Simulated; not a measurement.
We look at the energy of configuration A over configuration B. The value is E(A) − E(B).

Cell A: a slab of composition C16H4NSi16 built on SiC (3C, zinc blende, F-43m) (111), with 19 atoms on that crystal's sites, 37 atoms, hexagonal cell of 6.19 Å (33.2 Å²), symmetry P3m1 within 0.02 Å, 10.4 Å thick under 15 Å of vacuum, in-plane vectors held at the crystal's; planes from bottom to top: H4 | C4 | Si4 | C4 | Si4 | C4 | Si4 | C3 | Si4C | N, its two faces unlike (dipole correction applied); foreign atoms: four times H bound to 1 C at 1.11 Å; N bound to 3 Si at 1.87 Å; spin state with PBE: net moment 1.0 μB a cell, k-point mesh 4×4×1.
```xyz
37
Lattice="6.1939 0.0000 0.0000 3.0969 5.3640 0.0000 0.0000 0.0000 25.7430" Properties=species:S:1:pos:R:3 pbc="T T T"
C      0.0000     0.0000     9.1038
Si     1.5463     0.8927     9.7046
C      1.5506     2.6808     9.1062
Si     3.0969     3.5786     9.7046
C      3.0969     0.0025     9.1062
Si     4.6476     0.8927     9.7046
C      4.6432     2.6808     9.1062
Si     6.1939     3.5760     9.6903
C      1.5447     0.8918    11.6013
Si     3.0969     1.7880    12.2245
C      3.0969     3.5804    11.6013
Si     4.6584     4.4626    12.2366
C      4.6492     0.8918    11.6013
Si     6.1939     1.8030    12.2366
C      6.1939     3.5760    11.5797
Si     7.7294     4.4626    12.2366
C      3.0969     1.7880    14.1083
Si     1.5469     0.8931    14.7306
C      4.6637     4.4595    14.1454
Si     3.0969     3.5779    14.7306
C      6.1939     1.8091    14.1454
Si     4.6470     0.8931    14.7306
C      7.7240     4.4595    14.1454
Si     6.1939     3.5760    14.8691
C      1.5200     0.8776    16.5782
Si     0.0000     0.0000    17.1868
C      3.0969     3.6089    16.5782
Si     1.7520     2.5645    17.3811
C      4.6738     0.8776    16.5782
Si     3.0969     0.2351    17.3811
C      6.1939     3.5760    17.1900
Si     4.4418     2.5645    17.3811
H      0.0000     0.0000     7.9979
H      1.5607     2.6749     8.0002
H      3.0969     0.0142     8.0002
H      4.6331     2.6749     8.0002
N      3.0969     1.7880    18.4233
```

Cell B: a slab of composition C16H4NSi16 built on SiC (3C, zinc blende, F-43m) (111), with 20 atoms on that crystal's sites, 37 atoms, hexagonal cell of 6.19 Å (33.2 Å²), symmetry P3m1 within 0.02 Å, 11.1 Å thick under 16 Å of vacuum, in-plane vectors held at the crystal's; planes from bottom to top: H4 | C4 | Si4 | C4 | Si4 | C4 | Si4 | C4 | Si4 | N, its two faces unlike (dipole correction applied); foreign atoms: four times H bound to 1 C at 1.11 Å; N bound to 1 Si at 1.74 Å; spin state with PBE: net moment 1.0 μB a cell, k-point mesh 4×4×1.
```xyz
37
Lattice="6.1939 0.0000 0.0000 3.0969 5.3640 0.0000 0.0000 0.0000 27.1683" Properties=species:S:1:pos:R:3 pbc="T T T"
C      0.0000     0.0000     9.1365
Si     1.5480     0.8938     9.7329
C      1.5486     2.6820     9.1375
Si     3.0969     3.5765     9.7329
C      3.0969     0.0001     9.1375
Si     4.6458     0.8938     9.7329
C      4.6453     2.6820     9.1375
Si     6.1939     3.5760     9.7319
C      1.5479     0.8937    11.6279
Si     3.0969     1.7880    12.2636
C      3.0969     3.5767    11.6279
Si     4.6465     4.4694    12.2661
C      4.6460     0.8937    11.6279
Si     6.1939     1.7893    12.2661
C      6.1939     3.5760    11.6264
Si     7.7412     4.4694    12.2661
C      3.0969     1.7880    14.1625
Si     1.5503     0.8951    14.7942
C      4.6470     4.4691    14.1689
Si     3.0969     3.5739    14.7942
C      6.1939     1.7898    14.1689
Si     4.6435     0.8951    14.7942
C      7.7408     4.4691    14.1689
Si     6.1939     3.5760    14.8045
C      1.5416     0.8901    16.6938
Si     0.0000     0.0000    17.3891
C      3.0969     3.5839    16.6938
Si     1.5585     2.6762    17.2966
C      4.6522     0.8901    16.6938
Si     3.0969     0.0116    17.2966
C      6.1939     3.5760    16.7336
Si     4.6353     2.6762    17.2966
H      0.0000     0.0000     8.0304
H      1.5499     2.6812     8.0314
H      3.0969     0.0016     8.0314
H      4.6440     2.6812     8.0314
N      0.0000     0.0000    19.1247
```

Plane-wave PAW calculations with the program, its default PAW set, cutoff 420 eV. The structures are at rest with PBE, within the held lattices. Neutral cells; Fermi-Dirac smearing of at most 0.05 eV in the solids, energies taken to zero width. Larger cells are relaxed from a start prepared with the learned potential CHGNet, on a coarser mesh till forces fall under 0.03 eV/Å, which some starts already meet. A dispersion term (D3(BJ), or D4 for r2SCAN) was computed beside these levels and is taken off wherever the name lacks it. No zero-point or thermal terms. No structure search was made; lower ones may exist. No search over spin orders was made beyond those shown. No correction for cell size. Cell A has symmetry P3m1 within 0.02 Å and got no random move, so less symmetric positions, which may lie lower, weren't tried. Cell B has symmetry P3m1 within 0.02 Å and got no random move, so less symmetric positions, which may lie lower, weren't tried.

Q: Give the value at the level PBE.

A: -3.12 eV for A less B, so A lies lower.
